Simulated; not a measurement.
A computed series for Rh: response to strain

Base system: Rh in the fcc (Cu type) structure (space group Fm-3m, No. 225; relaxed with 0.1 eV smearing).

```yaml
crystal:
  lattice:
    - [0.00000, 1.91600, 1.91600]
    - [1.91600, 0.00000, 1.91600]
    - [1.91600, 1.91600, 0.00000]
  atoms:
    - { symbol: Rh, position: [0.00000, 0.00000, 0.00000] }
```

Cartesian axes are those of the cell as printed.

Strains are applied to the cell and any free atomic positions relax; under biaxial strain the out-of-plane vector relaxes too.

Method: PBE/PAW, no spin-orbit coupling.

Notes on the quantities. pressure: mean of the normal stresses, compression positive.

```tsv
change	ratio −ε⊥/ε∥	pressure
base	–	0.0 GPa
biaxial strain −2.08 %, plane normal [111], relaxed out of plane	0.55	(withheld)
biaxial strain −1.67 %, plane normal [111], relaxed out of plane	0.55	6.9 GPa
biaxial strain −0.42 %, plane normal [111], relaxed out of plane	–	(withheld)
biaxial strain +0.42 %, plane normal [111], relaxed out of plane	–	-1.5 GPa
biaxial strain +0.83 %, plane normal [111], relaxed out of plane	0.53	-2.9 GPa
biaxial strain +1.25 %, plane normal [111], relaxed out of plane	0.53	-4.3 GPa
biaxial strain +1.67 %, plane normal [111], relaxed out of plane	0.53	-5.6 GPa
biaxial strain +2.08 %, plane normal [111], relaxed out of plane	0.53	-6.8 GPa
biaxial strain +2.50 %, plane normal [111], relaxed out of plane	0.53	-7.9 GPa
```

Task: Complete the table.

Result: 
- biaxial strain −2.08 %, plane normal [111], relaxed out of plane, pressure: 8.9 GPa
- biaxial strain −0.42 %, plane normal [111], relaxed out of plane, pressure: 1.6 GPa

No phonon test of stability was made. The final runs are not spin-polarised. Rh lies near a magnetic instability that expansion can trigger; it was not tested.
